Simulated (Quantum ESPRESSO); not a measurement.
The steps of a band-structure calculation for the (100) slab of TePb (cut from a parent of space group no. 225; 4 atoms in the cell) with Quantum ESPRESSO.

Computed with PBE, GBRV 1.5 ultrasoft (PBE) pseudopotentials (plane waves; Quantum ESPRESSO).

Step 1 (scf):

```fortran
&CONTROL
   calculation = 'scf',
   prefix = 'pwscf',
   outdir = './work',
   pseudo_dir = './',
   tprnfor = .true.,
   tstress = .true.,
/
&SYSTEM
   ibrav = 0,
   nat = 4,
   ntyp = 2,
   ecutwfc = 40,
   ecutrho = 200,
   occupations = 'smearing',
   smearing = 'fd',
   degauss = 0.0073499,
   nbnd = 26,
/
&ELECTRONS
   conv_thr = 1.0d-10,
   mixing_beta = 0.4,
/
ATOMIC_SPECIES
Pb   207.2000  pb_pbe_v1.uspp.F.UPF
Te   127.6000  te_pbe_v1.uspp.F.UPF
CELL_PARAMETERS {angstrom}
   4.5175020000     0.0000000000     0.0000000000
  -4.5175020000     4.5175020000     0.0000000000
   0.0000000000     0.0000000000    17.2709000000
ATOMIC_POSITIONS {angstrom}
Pb    0.0000000000    0.0000000000    6.9999993954
Pb   -2.2587510000    2.2587510000   10.2709006046
Te    0.0000000000    0.0000000000   10.2709006046
Te   -2.2587510000    2.2587510000    6.9999993954
K_POINTS {automatic}
7 7 1  0 0 0
```

Step 2 (bands):

```fortran
&CONTROL
   calculation = 'bands',
   prefix = 'pwscf',
   outdir = './work',
   pseudo_dir = './',
   verbosity = 'high',
/
&SYSTEM
   ibrav = 0,
   nat = 4,
   ntyp = 2,
   ecutwfc = 40,
   ecutrho = 200,
   occupations = 'smearing',
   smearing = 'fd',
   degauss = 0.0073499,
   nbnd = 28,
/
&ELECTRONS
   conv_thr = 1.0d-10,
   startingwfc = 'random',
   diago_thr_init = 1.0d-6,
   diagonalization = 'cg',
/
ATOMIC_SPECIES
Pb   207.2000  pb_pbe_v1.uspp.F.UPF
Te   127.6000  te_pbe_v1.uspp.F.UPF
CELL_PARAMETERS {angstrom}
   4.5175020000     0.0000000000     0.0000000000
  -4.5175020000     4.5175020000     0.0000000000
   0.0000000000     0.0000000000    17.2709000000
ATOMIC_POSITIONS {angstrom}
Pb    0.0000000000    0.0000000000    6.9999993954
Pb   -2.2587510000    2.2587510000   10.2709006046
Te    0.0000000000    0.0000000000   10.2709006046
Te   -2.2587510000    2.2587510000    6.9999993954
K_POINTS {crystal_b}
4
  0.50000000   0.00000000   0.00000000  10  ! M
  0.00000000   0.00000000   0.00000000   7  ! G
  0.00000000   0.50000000   0.00000000   7  ! X
  0.50000000   0.00000000   0.00000000   1  ! M
```

Step 3 (bands.x):

```fortran
&BANDS
   prefix = 'pwscf',
   outdir = './work',
   filband = 'bands.dat',
   lsym = .false.,
/
```

Output of bands (abridged):

```
     Atomic positions and unit cell read from directory:
     ./work/pwscf.save/

     Message from routine setup:
     using ibrav=0 with symmetry is DISCOURAGED, use correct ibrav instead
     G-vector sticks info
     --------------------
     sticks:   dense  smooth     PW     G-vecs:    dense   smooth      PW
     Sum        1161     933    277               113427    81247   12899

     bravais-lattice index     =            0
   [... lines left out ...]
     unit-cell volume          =    2378.5281 (a.u.)^3
     number of k points=    25  Fermi-Dirac smearing, width (Ry)=  0.0073
   [... lines left out ...]
        k(    2) = (   0.4500000   0.4500000   0.0000000), wk =   0.0800000
        k(    3) = (   0.4000000   0.4000000   0.0000000), wk =   0.0800000
   [... 22 lines left out ...]

     Dense  grid:   113427 G-vectors     FFT dimensions: (  40,  60, 150)

     Smooth grid:    81247 G-vectors     FFT dimensions: (  36,  50, 135)

     The potential is recalculated from file :
     ./work/pwscf.save/charge-density

     negative rho (up, down):  3.459E-02 0.000E+00

     Band Structure Calculation
     CG style diagonalization

     ethr =  1.00E-06,  avg # of iterations = 32.9

     End of band structure calculation

          k = 0.5000 0.5000 0.0000 ( 10080 PWs)   bands (ev):

   -16.5642 -16.5642 -16.5393 -16.5393 -16.5331 -16.5330 -16.5218 -16.5218
   -16.4577 -16.4576  -9.6766  -9.6766  -7.3877  -7.3877  -3.8244  -3.8244
    -3.0169  -3.0169  -1.1152  -1.1151   2.6960   2.6960   4.4065   4.4065
     5.9025   5.9025   6.8610   6.8611

          k = 0.4500 0.4500 0.0000 ( 10128 PWs)   bands (ev):

   -16.5641 -16.5631 -16.5392 -16.5391 -16.5322 -16.5322 -16.5220 -16.5217
   -16.4586 -16.4585  -9.7286  -9.6786  -7.4526  -7.4026  -3.7922  -3.6459
    -2.9857  -2.8383  -1.1782  -1.0882   2.5978   2.6956   4.4387   4.5597
     5.7682   5.8910   6.4548   6.7107

   [... 23 blocks of this kind left out ...]
```

Output of bands.x (abridged):

```
     Reading xml data from directory:

     ./work/pwscf.save/

     G-vector sticks info
     --------------------
     sticks:   dense  smooth     PW     G-vecs:    dense   smooth      PW
     Sum        1161     933    277               113427    81247   12899

     negative rho (up, down):  3.459E-02 0.000E+00
     Reading collected, re-writing distributed wavefunctions
     high-symmetry point:  0.5000 0.5000 0.0000   x coordinate   0.0000
     high-symmetry point:  0.0000 0.0000 0.0000   x coordinate   0.7071
     high-symmetry point:  0.0000 0.5000 0.0000   x coordinate   1.2071
     high-symmetry point:  0.5000 0.5000 0.0000   x coordinate   1.7071

     Plottable bands (eV) written to file bands.dat.gnu
     Bands written to file bands.dat

   JOB DONE.
```

The gap on the 7 × 7 × 1 mesh of the scf step is 1.01 eV; this mesh leaves out X and M, so the gap along the path can differ.

The starting cell comes from a database of computed structures (which also holds hypothetical and non-ambient phases and stackings), without a prior relaxation at this level. The slab is cut from that crystal, and its faces are unrelaxed. Its lattice was rescaled in the plane by a random factor within 2.5 % of one. Spin-orbit coupling is off. Spin polarisation is off, though cut faces can carry moments; a gap of a slab can lie between surface states.
